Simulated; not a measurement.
Consider this model of amorphous Zr₂₀O₄₃Ga₂.

```
Ga2Zr20O43
1.0
    9.59012     0.11305    -0.06643
    0.11305     9.61399    -0.23550
   -0.06643    -0.23550     8.94969
Zr O Ga
20 43 2
Cartesian
  4.69605   2.85542   1.91929
  3.91941   9.31786  -0.11532
  2.24486   6.75950   1.24709
  7.68058   9.35856   7.43556
  7.75899   2.51118   0.71028
  2.40471   5.26428   7.29490
  1.18099   3.49784   1.33601
  5.62723   5.82329   0.61612
  4.45477   5.39387   4.32200
  8.48546   6.06970   7.80994
  3.08681   2.58596   5.48068
  7.87112   4.25946   3.72418
  4.75026   9.45350   5.80065
  0.81192   6.17404   4.19119
  6.25397   3.56907   6.77123
  4.62024   8.56998   2.72677
  8.40851   8.35744   1.59143
  9.48168   2.50523   6.57916
  1.16224   8.35652   6.81116
  1.32668   0.20380   3.52907
  9.21377   8.08833   8.42849
  6.30216   4.74916   5.02862
  7.68136   0.46104   0.76877
  3.68842   6.74436   2.80170
  1.32160   1.57120   5.15628
  1.74063   3.38746   6.87553
  0.63106   7.59274   2.32707
  4.16632   4.28444   6.37148
  3.55091   0.29193   4.29630
  2.70313   8.89807   1.66642
  4.65403   0.81666   1.65255
  0.01557   2.29639   8.80821
  6.77599   2.32391   2.74960
  7.62588   6.67191   0.74959
  2.63985   5.80232   5.20477
  8.35939   4.18017   7.08856
  5.58243   4.88332   2.49047
  3.77874   3.41279   3.76400
  4.95218   7.80082   0.75330
  1.63021   5.18239   2.53094
  1.13230   1.83150   2.44239
  1.31058   8.21845   4.82252
  8.24361   6.47022   3.79199
  6.73607  -0.02838   5.45208
  0.61104   6.33865   6.53034
  3.67291   5.55506   0.06499
  8.64105   3.99112   1.82216
  5.15131   7.54967   4.77242
  2.47821   7.45816   8.20984
  7.67866   7.47519   6.46339
  8.84812   0.16301   3.38572
  6.31458   5.40153   7.73177
  3.07690   3.00661   0.84811
  9.32890   0.40056   6.81473
  2.88370  -0.02638   7.18474
  4.86880   1.85735   6.16099
  0.06968   4.30207   4.59443
  5.54331   9.11748   7.63628
  5.95063   3.50606   0.29968
  0.97423   5.48400  -0.04342
  6.67631   8.52909   2.80626
  7.85558   2.57985   5.12888
  7.29493   1.84590   7.60558
  7.40732   1.09531   4.06137
  7.09515   7.66716   4.65338
```

Methods: PBE, scalar-relativistic without spin-orbit coupling; r2SCAN, scalar-relativistic without spin-orbit coupling; HSE06, scalar-relativistic without spin-orbit coupling. Neutral PBE cell: relaxed on the zone centre alone, with pressure and energy then taken on a 2×2×2 Γ-centred mesh; Fermi-Dirac width 0.02 eV; no spin polarisation. Exact exchange is cut at the faces of this 9 Å cell, which leaves hybrid gaps a finite-size error.

A CHGNet melt-quench gave the starting glass, which DFT then relaxed. O atoms were pushed apart during the dynamics, to hinder bonds among them. The hot cell started wider than the set density and was brought back towards it in steps. It is the lowest in DFT energy of 2 quenches. It is a model cell: composition and starting density were chosen by hand, and all elements were melted together. No dispersion term was used. The quench was far faster than any real one, so the model tends to hold more defects than a real film. One small periodic cell is one sample of the glass; other quenches scatter about these values. Volume and shape were free in the relaxation.

Problem. Give the pressure, the energy against reference phases and the spacing of the highest filled and lowest empty levels.

Solution. 
The pressure on a 2×2×2 Γ-centred mesh comes out as 0.02 GPa and the largest force and stress component on that mesh (the relaxation ran on the zone centre alone) is 0.09 eV/Å and 0.1 GPa. The energy relative to monoclinic ZrO2 + beta Ga2O3 (lowest mix at this level among the phases computed, not always the ambient ones) is 12.9 kJ/mol of atoms. The level gap on a 2×2×2 Γ-centred mesh (PBE) comes out as 3.26 eV and the level gap at the zone centre (PBE) is 3.26 eV. The level gap at the zone centre (r2SCAN) is 3.69 eV. The level gap at the zone centre (HSE06) is 4.73 eV. The distance between the nearest levels spread over more than a fifth of the atoms or a third of the atoms of their main element (six at least) (PBE, zone centre) comes out as 3.60 eV.

Problem. At PBE and the zone centre, how localised are the states just below and above the Fermi level (participation number: the atoms over which a state spreads)?

Solution. The highest filled state is spread over 6.5 atoms' worth, largest on O53, with weights by element (charge in smoothed Voronoi cells) O 0.95, Zr 0.05, Ga 0.00. The lowest empty state is spread over 15.1 atoms' worth, largest on Zr13, with weights by element (charge in smoothed Voronoi cells) Zr 0.62, O 0.37, Ga 0.01.

At PBE the levels at the filled edge of the gap are localised (band-tail or defect states), and the nearest spread-out levels lie 3.6 eV apart at the zone centre.

Neighbours within Zr-Zr 3.41 Å, Zr-O 2.70 Å, Zr-Ga 3.05 Å, O-O 1.58 Å, O-Ga 2.26 Å, Ga-Ga 2.68 Å count as bonded. Two cations that share two anions don't count as bonded, nor two that share one unless they lie closer than Zr-Zr 3.32 Å, Zr-Ga 2.96 Å, Ga-Ga 2.61 Å.

Added carriers, by PBE, scalar-relativistic without spin-orbit coupling on the zone centre alone. Charged cells keep the cell fixed and stand in a uniform background, with no image correction, at a width of 0.01 eV; where the count is odd the moment is locked at 1 μB, unless the neutral cell bore moments. Each starts from the undistorted neutral geometry alone. PBE's self-interaction favours spread-out carriers, so it can miss traps that a hybrid finds.

Problem. What happens at PBE when the cell takes an extra electron and the atoms relax?

Solution. Relaxation lowers the charged cell by 0.20 eV. The largest moves are O29 0.11 Å, O56 0.07 Å, O24 0.06 Å, O55 0.06 Å. The level that holds the added charge spreads over 10.2 atoms' worth, most on Zr13 (weight 0.23): a partly localised carrier. No bond crosses its cut-off with a change of over 0.15 Å (metal-metal contacts aside). Made neutral again at that geometry, the cell lies +0.32 eV from the neutral start.

Problem. What happens at PBE when the cell takes a hole and the atoms relax?

Solution. Relaxation lowers the charged cell by 0.32 eV. The largest moves are O41 0.29 Å, O51 0.21 Å, Zr7 0.13 Å, O47 0.12 Å. The level that was emptied spreads over 3.8 atoms' worth, most on O41 (weight 0.37): a localised (trapped) carrier, which neighbours of that atom can share. No bond crosses its cut-off with a change of over 0.15 Å (metal-metal contacts aside). Made neutral again at that geometry, the cell lies +0.70 eV from the neutral start.
